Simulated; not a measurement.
Surface: C(100) 2x1 dimer surface, 2 rows of 3 dimers, 6 layers, bottom layer H-capped and fixed, every top atom capped by H; cell 10.1 x 7.5 Å; about 4 Å thick over the host's atoms, 24 atoms held. These are PBE-D3(BJ) (plane waves to 420 eV, PAW) values and carry that method's errors. Sampling: 1x2x1 k points. The slab states are spin-polarised. A thicker slab, a larger cell or a denser mesh can move such energies by a tenth of an eV or more. No zero-point or entropy terms are included. Each state was relaxed from one prepared geometry.

End state of this step: H abstracts H from the surface. Atoms near the product:

```csv
atom,x (Å),y (Å),z (Å)
H(14),3.136,0.631,7.371
C(17),2.712,3.144,6.358
H(30),3.144,3.144,7.368
H(46),3.136,5.657,7.371
C(48),6.096,0.627,6.362
C(50),5.725,1.888,5.547
H(63),5.674,0.628,7.375
C(64),6.115,3.144,6.285
C(65),7.733,3.144,6.358
C(66),5.725,4.400,5.547
H(78),8.142,3.144,7.379
H(79),5.458,3.229,8.701
C(80),6.096,5.661,6.362
H(95),5.674,5.661,7.375
H(a0),5.302,3.261,9.442
```

### Question
What energy does it take to move H2 into the gas, one a cell, with the surface relaxed behind it, and what are its closest contacts before it leaves?

### Answer
0.09 eV. Its closest contacts to the rest of the cell: H(79)...C(64) 2.50 Å, H(79)...H(30) 2.67 Å, H(79)...H(95) 2.78 Å.
